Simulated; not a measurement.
**A computed series for SiO2: response to strain**

Base system: SiO2 in the rutile structure (space group P4_2/mnm, No. 136).

```xyz
6
Lattice="4.2361 0.0000 0.0000 0.0000 4.2361 0.0000 0.0000 0.0000 2.6904" Properties=species:S:1:pos:R:3 pbc="T T T"
Si     0.0000     0.0000     0.0000
Si     2.1180     2.1180     1.3452
O      1.3004     1.3004     0.0000
O      3.4184     0.8176     1.3452
O      0.8176     3.4184     1.3452
O      2.9357     2.9357     0.0000
```

Strains are applied to the cell and any free atomic positions relax.

All numbers come from PBE (PAW, without spin-orbit coupling).

Notes on the quantities. pressure: mean of the normal stresses, compression positive; energy relative to the base: free energy F.

| case | pressure | energy relative to the base | electron mass | hole mass | band gap |
|---|---|---|---|---|---|
| base | 0.01 GPa | 0 meV/atom | 0.36 mₑ along c, 0.45 mₑ across (at Γ) | 1.9 mₑ along c, 1.1 mₑ across (at Γ) | 5.04 eV |
| isotropic strain +0.60 % | -4.77 GPa | +2.2 meV/atom | 0.35 mₑ along c, 0.44 mₑ across (at Γ) | 2.0 mₑ along c, 1.1 mₑ across (at Γ) | 4.76 eV |
| isotropic strain +1.20 % | -9.14 GPa | +8.6 meV/atom | 0.34 mₑ along c, 0.42 mₑ across (at Γ) | 2.1 mₑ along c, 1.1 mₑ across (at Γ) | 4.49 eV |
| isotropic strain +1.80 % | -13.12 GPa | +19 meV/atom | 0.33 mₑ along c, 0.41 mₑ across (at Γ) | 2.2 mₑ along c, 0.97 mₑ across (at Γ) | 4.23 eV |
| isotropic strain +2.40 % | -16.80 GPa | +33 meV/atom | [?] | 2.2 mₑ along c, 1.5 mₑ across (at Γ) | [?] |
| isotropic strain +3.00 % | -20.10 GPa | +51 meV/atom | 0.31 mₑ along c, 0.38 mₑ across (at Γ) | 2.3 mₑ along c, 1.1 mₑ across (at Γ) | 3.73 eV |

Task: Fill in the withheld entries from the trend.

Result: 
- isotropic strain +2.40 %, electron mass: 0.32 mₑ along c, 0.39 mₑ across (at Γ)
- isotropic strain +2.40 %, band gap: 3.97 eV

Masses are band curvatures over ±0.01 Å⁻¹ around the edge. The hole mass across c jumps between neighbouring strains (0.97, 1.5, 1.1 mₑ) while the one along c changes smoothly, so these jumps are likely numerical scatter of the small curvature step and shouldn't be read as a response to strain. Whether these cells are dynamically stable was not tested.
